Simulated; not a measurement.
Seebeck coefficient (μV/K, mean over directions) of n-type AlAs (F-43m) against carrier density, r2SCAN with spin-orbit coupling, rigid bands run with an electronic-structure code. Computed gap 1.72 eV; densities at which minority carriers matter at this gap, or further valleys turn the trend, are left out. Conductivity mass 0.33 mₑ (harmonic mean over directions), N_c = 1.8e19 cm⁻³ at 300 K.

| electron density | 300 K | 500 K |
|---|---|---|
| 1e16 cm⁻³ | -854 | -922 |
| 1e17 cm⁻³ | -656 | -724 |
| 1e18 cm⁻³ | -458 | -526 |
| 3e18 cm⁻³ | -364 | [?] |
| 1e19 cm⁻³ | [?] | [?] |
| 3e19 cm⁻³ | -178 | -239 |
| 1e20 cm⁻³ | -100 | -149 |
| 3e20 cm⁻³ | -53 | -86 |
| 1e21 cm⁻³ | -28 | -47 |

Task: Fill in the missing entries.

Result: 
- 3e18 cm⁻³, 500 K: -431
- 1e19 cm⁻³, 300 K: -264
- 1e19 cm⁻³, 500 K: -329

Rigid bands with a gap fixed in temperature, one relaxation time for all states, no polarons or phonon drag, and whether or not such doping can be reached.
